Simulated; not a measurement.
## Worked example: self-consistent single point of MgAlB4 (P6/mmm, 6 atoms in the cell) in the unnamed code

Method: LDA (PW92), PAW files made with PBE (plane waves; the unnamed code).

The input file:

Unnamed-code input:
```yaml
crystal:
  lattice:
    - [3.027320, 0.000000, 0.000000]
    - [-1.513660, 2.621736, 0.000000]
    - [0.000000, 0.000000, 6.721940]
  atoms:
    - { symbol: Mg, position: [0.000000, 0.000000, 0.500000] }
    - { symbol: Al, position: [0.000000, 0.000000, 0.000000] }
    - { symbol: B, position: [0.666667, 0.333333, 0.233690] }
    - { symbol: B, position: [0.333333, 0.666667, 0.766310] }
    - { symbol: B, position: [0.333333, 0.666667, 0.233690] }
    - { symbol: B, position: [0.666667, 0.333333, 0.766310] }
kpoints:
  mp_grid: { grid: [16, 16, 7] }
hamiltonian:
  xc: lda
  pseudopotentials: { paw: { folder: ./paw }, kind: paw }
scf:
  occupations: { method: fermi_dirac, width: 0.0073 Ry }
output:
  forces: true
  eigenvalues: true
  stress: true
```

Output (repeated stretches shortened):

```
WARN the atoms were moved onto the symmetric positions of the space group found under crystal.symmetry.tolerance 1.0e-5 (fractional …
WARN basis.ecutwfc = 420 eV, the default
WARN dft: RAYON_NUM_THREADS=1 ignored (pool sized by the plan → 1); use --threads N
Pseudopotentials: kind: paw
Pseudopotential: Mg, paw, valence charge 10
Pseudopotential: Al, paw, valence charge 3
Pseudopotential: B, paw, valence charge 3
Crystal: 6 atoms, lattice volume = 53.351 Å³
Basis set: ecut = 420 eV, 1019 PW (Γ)
Bands: 19, of which v1, the nominal top of the filled ones, is band 13 counted from 1 (12 counted from 0)
Symmetry: 24 space group operations
Space group: P6/mmm (ITA 191), of the structure as read, at distance tolerance 3.8e-5 Å
k-points: 120 of 1792
PAW frozen core: Mg, regenerated for the run's functional, and the local potential with it
PAW frozen core: Al, regenerated for the run's functional, and the local potential with it
PAW frozen core: B, regenerated for the run's functional, and the local potential with it
Initial density: superposition of atomic densities (chi_scale 0.1, normalization cell, long waves kept (reshape's long-wave potential 0.23 eV rms))
Initial wavefunctions: pseudopotential atomic-orbital guess
Eigensolver: davidson
Functional: x = slater, c = lda
SCF iter   1: F=—  HF=-3017.140052 eV  |F-HF|=—  |Δ(HF+E_count)|=         —  Δρ=8.32e-2  dr2=6.44e0  ethr=3.10e-3  ⟨swp⟩=6.0  Hψ=12039  notcnv=0  defer=3
all-band conjugate gradients solve this SCF's bands
preconditioner: auto → Kerker (q_TF=auto, 2.404 Å⁻¹)
SCF iter   2: F=—  HF=-3015.532822 eV  |F-HF|=—  |Δ(HF+E_count)|=    1.61e0  Δρ=4.81e-2  dr2=2.28e0  ethr=3.10e-3  ⟨swp⟩=2.8  Hψ=4768  notcnv=0  defer=144
SCF iter   3: F=—  HF=-3014.623095 eV  |F-HF|=—  |Δ(HF+E_count)|=   9.10e-1  Δρ=6.84e-3  dr2=2.26e-2  ethr=3.10e-3  ⟨swp⟩=3.1  Hψ=4403  notcnv=0  defer=143
SCF iter   4: F=—  HF=-3014.615239 eV  |F-HF|=—  |Δ(HF+E_count)|=   7.86e-3  Δρ=1.33e-3  dr2=1.97e-3  ethr=9.03e-5  ⟨swp⟩=2.2  Hψ=3806  notcnv=0  defer=122
SCF iter   5: F=—  HF=-3014.614466 eV  |F-HF|=—  |Δ(HF+E_count)|=   7.73e-4  Δρ=3.07e-4  dr2=1.14e-4  ethr=7.87e-6  ⟨swp⟩=2.0  Hψ=3031  notcnv=0  defer=122
SCF iter   6: F=—  HF=-3014.614439 eV  |F-HF|=—  |Δ(HF+E_count)|=   2.69e-5  Δρ=6.95e-5  dr2=6.23e-6  ethr=4.55e-7  ⟨swp⟩=2.6  Hψ=3597  notcnv=0  defer=122
SCF iter   7: F=—  HF=-3014.614437 eV  |F-HF|=—  |Δ(HF+E_count)|=   1.42e-6  Δρ=2.19e-5  dr2=3.20e-7  ethr=2.49e-8  ⟨swp⟩=2.3  Hψ=3546  notcnv=0  defer=122
SCF iter   8: F=-3014.614437 eV  HF=-3014.614437 eV  |F-HF|=1.54e-8  |Δ(HF+E_count)|=   2.07e-7  Δρ=5.53e-6  dr2=2.26e-8  ethr=4.00e-10  ⟨swp⟩=10.1  Hψ=12313  notcnv=0
SCF 1 converged in 8 iterations: F = -3014.614437 eV  dr2 = 2.26e-8
SCF converged after 8 iterations
Free energy (F): -3014.614437 eV
Harris-Foulkes:  -3014.614437 eV  (|F-HF|=1.54e-8)
Internal energy: -3014.593290 eV  (E = F + TS)
E sigma→0 (E₀):  -3014.603863 eV
Entropy (-TS):   -0.021147 eV (-3.525 meV/atom)
Fermi energy:    10.366108 eV
--- Per-component energies (eV) ---
  E_band       = -243.707050
  E_kinetic    = 300.612343
  E_local      = -1826.026898  (includes V_loc(G=0)·N_el)
  E_nonlocal   = 237.984090
  E_hartree    = 663.112398
  E_xc         = -198.547196
  E_vxc        = -223.357826  (∫ρ·V_xc dr)
  E_paw        = -1013.067342  (= ΣΔE_a)
  E_vpaw       = -59.145789  (= ΣTr[D̂ρ^β])
  E_aug_tail   = -0.000166  (compensation charges beyond the density's cutoff)
  E_ewald      = -1179.050052
  E_core_change = 0.389533  (= ΣΔE_core)
  E_smearing   = -0.021147  (= −TS)
  E_closure    = -0.000000  (closes the sum)
  Σ components = -3014.614437   (vs F -3014.614437, Δ=0.00e0)
--- Forces (eV/Å), atoms counted from 1 ---
  atom   1  Mg     0.00000000    -0.00000000     0.00000000
  atom   2  Al     0.00000000    -0.00000000     0.00000000
  atom   3  B     -0.00000000     0.00000000    -0.01096198
  atom   4  B      0.00000000    -0.00000000     0.01096198
  atom   5  B      0.00000000    -0.00000000    -0.01096198
  atom   6  B      0.00000000     0.00000000     0.01096198
  max |Σ_I F_I| component: 5.55e-17 eV/Å
--- Stress (GPa, compression-positive) ---
       -4.920250      -0.000000       0.000000
       -0.000000      -4.920250       0.000000
        0.000000       0.000000      -5.344515
  P = ⅓ Tr σ = -5.0617 GPa (-50.617 kbar)
  The stress holds the Pulay correction. Without it, at fixed plane waves, as pw.x and ABINIT print it: P = -5.2045 GPa
--- Band table (eV; the first three rows and the last of 120) ---
  k-point 0: bands = ["-64.5712", "-31.9935", "-31.9873", "-31.9873", "-3.8945", "-1.8491", "1.2776", "6.5562", "9.8203", "9.8203", "10.4280", "10.4280", "11.2321", "14.9934", "14.9934", "16.0370", "16.0370", "17.2502", "18.7193"]
  k-point 1: bands = ["-64.5712", "-31.9935", "-31.9873", "-31.9873", "-3.8608", "-1.9723", "1.5208", "6.1254", "9.8385", "9.8385", "10.4046", "10.4046", "11.7729", "15.0031", "15.0031", "16.0184", "16.0184", "17.2561", "18.6998"]
  k-point 2: bands = ["-64.5712", "-31.9935", "-31.9873", "-31.9873", "-3.7738", "-2.2313", "2.1453", "5.1922", "9.8862", "9.8862", "10.3453", "10.3453", "13.0356", "15.0261", "15.0261", "15.9758", "15.9758", "17.2698", "18.2587"]
  k-point 119: bands = ["-64.5660", "-32.0239", "-32.0179", "-31.9849", "1.4051", "2.2596", "2.3874", "2.9377", "3.2011", "3.7190", "7.8833", "8.7216", "9.1675", "10.0110", "12.4393", "14.7342", "18.5753", "18.9475", "19.8221"]
```

The run converged in 8 iterations.

The starting cell comes from a database of computed structures (which also holds hypothetical and non-ambient phases and stackings), without a prior relaxation at this level. With a pressure of about -5 GPa the cell is away from its equilibrium volume at this level. The unnamed code's pressure includes its estimate of the finite-basis (Pulay) stress.
